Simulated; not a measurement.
We consider tetragonal perovskite PbTiO₃, described by LDA (PAW).

Settings: plane-wave cutoff 520 eV, 10×10×8 k mesh (along the axes of the cell as run), Fermi–Dirac smearing 0.01 eV, no spin polarisation, scalar-relativistic PAW data made under PBE.

Cell (measured lattice):

PbTiO₃ is taken in the tetragonal space group P4mm (No. 99), Pearson symbol tP5. Conventional cell: a = 3.904 Å, b = 3.904 Å, c = 4.152 Å, α = 90.00°, β = 90.00°, γ = 90.00°. Ti on 1b has 1 O at 1.768 Å and 4 O at 1.979 Å and 1 O at 2.384 Å. Pb on 1a is coordinated by 4 O at 2.509 Å and 4 O at 2.802 Å. O1 on 1b sees 1 Ti at 1.768 Å and 1 Ti at 2.384 Å and 4 Pb at 2.802 Å. O2 on 2c is surrounded by 2 Ti at 1.979 Å and 2 Pb at 2.509 Å. (Neighbours: up to the widest gap in distance over summed covalent radii, below 1.35, at either atom; cation-cation and far metal-metal contacts left out.)

### Question
Give the computed band gap, smallest direct gap on the k points sampled and direct gap at Γ.

### Answer

- band gap: 1.67 eV
- smallest direct gap on the k points sampled: 2.09 eV
- direct gap at Γ: 3.07 eV

Note: cell and atoms aren't relaxed at this level (largest force component 0.18 eV/Å, pressure -6.4 GPa).

Spin–orbit coupling is not included; with these elements it can move the gap by several tenths of an eV or more.

The computed numbers hold no vibrational or temperature effects.

It cost about 50 core-seconds (a rough figure) of CPU time.
